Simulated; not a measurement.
For CsCl-type TiCo, LDA (plane waves, PAW) gives:

- lattice parameter a = 2.902 Å
- formation enthalpy = -0.450 eV/atom

**Question.** What does HSE06 (PAW) give for the same quantities?

**Answer.** 
- lattice constant a: 2.938 Å (grows by 1.2 %)
- formation enthalpy: -0.097 eV/atom (moves by +0.353 eV/atom)

For comparison: lattice constant a 2.995 Å (measured, room temperature, not corrected to a static lattice; as tabulated in Yamada et al. (2019), arXiv:1910.09660); formation enthalpy -0.428 ± 0.009 eV/atom (measured, 298 K, copied from a table, unchecked, no zero-point or thermal correction; as tabulated in Wang et al. (2021), doi:10.1038/s41598-021-94550-5).

Changes are worked out from the printed values.

Unless a cell is named, each level is at its own relaxed cell (LDA 12.21, HSE06 12.68 Å³/atom). The exception is the hcp Co reference in HSE06's formation enthalpy, a single-point run without relaxation.

The crystal itself was run without spin with LDA, HSE06; a magnetic state was not tried in these runs.

Caveats: exact exchange on metals is sensitive to the k mesh and can open a false gap (HSE06). The program's density-functional and Hartree–Fock values are scalar-relativistic unless marked +SOC, with PAW data made under PBE.

The program is a code for electronic structure.
